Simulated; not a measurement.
We consider CsCl-type TiCo, described by revPBE (PAW).

Input:

Input:
```yaml
crystal:
  lattice:
    - [2.9897399234, 0.0, 0.0]
    - [0.0, 2.9897399234, 0.0]
    - [0.0, 0.0, 2.9897399234]
  atoms:
    - { symbol: Ti, position: [0.0, 0.0, 0.0] }
    - { symbol: Co, position: [0.5, 0.5, 0.5] }
basis:
  ecutwfc: 520
  ecutrho_ratio: 4
  xc_grid: 2
kpoints:
  mp_grid: { grid: [18, 18, 18] }
hamiltonian:
  xc: revpbe
  dispersion: none
  pseudopotentials: { kind: paw }
scf:
  occupations: { method: fermi_dirac, width: 0.05 }
  convergence: { dr2_threshold: 0.0000000002 }
output:
  forces: true
  stress: true
  eigenvalues: true
```

Output (set-up and result lines):

```
Crystal: 2 atoms, lattice volume = 26.724 Å³
Basis set: ecut = 520 eV, 739 PW (Γ), exchange–correlation on 48×48×48 points (8 copies of the dense FFT grid, shifted against one another)
Bands: 19, of which v1, the nominal top of the filled ones, is band 15 counted from 1 (14 counted from 0)
Symmetry: 48 space group operations
Space group: Pm-3m (ITA 221), of the structure as read, at distance tolerance 3.0e-5 Å
k-points: 220 of 5832
Functional: x = revpbe(κ = 1.245, μ = 0.2195149727645171), c = pbe(β = 0.06672455060314922)
SCF iter   1: F=—  HF=-7633.157830 eV  |F-HF|=—  |Δ(HF+E_count)|=         —  Δρ=1.01e-2  dr2=2.23e-2
SCF iter   2: F=—  HF=-7633.157764 eV  |F-HF|=—  |Δ(HF+E_count)|=   6.66e-5  Δρ=7.35e-3  dr2=1.37e-2
  ...
SCF iter   7: F=—  HF=-7633.157178 eV  |F-HF|=—  |Δ(HF+E_count)|=   2.48e-6  Δρ=1.68e-6  dr2=2.07e-10
SCF iter   8: F=-7633.157178 eV  HF=-7633.157178 eV  |F-HF|=1.73e-11  |Δ(HF+E_count)|=  3.07e-10  Δρ=2.89e-7  dr2=1.74e-11
SCF 1 converged in 8 iterations: F = -7633.157178 eV  dr2 = 1.74e-11
SCF converged after 8 iterations
Free energy (F): -7633.157178 eV
Internal energy: -7633.133052 eV  (E = F + TS)
E sigma→0 (E₀):  -7633.145115 eV
Fermi energy:    16.640470 eV
--- Forces (eV/Å), atoms counted from 1 ---
  atom   1  Ti    -0.00000000     0.00000000     0.00000000
  atom   2  Co     0.00000000    -0.00000000     0.00000000
--- Stress (GPa, compression-positive) ---
        0.000360       0.000000       0.000000
        0.000000       0.000360       0.000000
        0.000000       0.000000       0.000360
  P = ⅓ Tr σ = 0.0004 GPa (0.004 kbar)
```

The PAW data were made under PBE.

The result took very roughly 3 core-seconds.

The program is an electronic-structure code.
